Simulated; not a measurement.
Subject: the formation energy of CoSn (P6/mmm) from the elements. Reaction: Co (hcp) + Sn (white tin) → CoSn (P6/mmm). The sign is products less reactants. The value is per atom of the solid.

CoSn (P6/mmm), 6 atoms in the cell; spin state with PBE: no moments, k-point mesh 12×12×12 on the run's own vectors.
```cif
data_Co3Sn3
_chemical_formula_sum 'Co3 Sn3'
_space_group_name_H-M_alt 'P 1'
_space_group_IT_number 1
_cell_length_a 4.24521
_cell_length_b 5.28955
_cell_length_c 5.28955
_cell_angle_alpha 120.000
_cell_angle_beta 90.000
_cell_angle_gamma 90.000
loop_
_space_group_symop_operation_xyz
  'x, y, z'
loop_
_atom_site_label
_atom_site_type_symbol
_atom_site_fract_x
_atom_site_fract_y
_atom_site_fract_z
_atom_site_occupancy
Co1 Co 0.00000 0.00000 0.50000 1
Co2 Co 0.00000 0.50000 0.00000 1
Co3 Co 0.00000 0.50000 0.50000 1
Sn1 Sn 0.50000 0.66667 0.33333 1
Sn2 Sn 0.50000 0.33333 0.66667 1
Sn3 Sn 0.00000 0.00000 0.00000 1
```

Co (hcp, P6₃/mmc), 2 atoms in the cell; spin state with PBE: parallel moments, net moment 3.2 μB a cell, k-point mesh 30×30×16 on the run's own vectors. Conventional cell: a = 2.493 Å, b = 2.493 Å, c = 4.037 Å, α = 90.00°, β = 90.00°, γ = 120.00°.

Sn (white tin, I4₁/amd), 2 atoms in the cell, k-point mesh 22×22×22 on the run's own vectors. Conventional cell: a = 5.9457 Å, b = 5.9457 Å, c = 3.2168 Å, α = 90.00°, β = 90.00°, γ = 90.00°.

Computed with an electronic-structure code (plane waves, PAW), its PAW set soft_1, cutoff 420 eV. The structures are at rest with PBE. Neutral cells; Fermi-Dirac smearing of at most 0.10 eV in the solids, energies taken to zero width. A dispersion term (D3(BJ), or D4 for r2SCAN) was computed beside these levels and is taken off wherever the name lacks it. Static lattices, no vibrational contributions. No structure search was made; lower ones may exist. The runs are scalar-relativistic, without spin-orbit coupling. Spin states are those reached from the starting moments, not proven ground states.

Problem. Estimate the value that PBE returns for this input.

Solution. -0.11 eV/atom, for Co (hcp) + Sn (white tin) → CoSn (P6/mmm).

The program is an electronic-structure code.
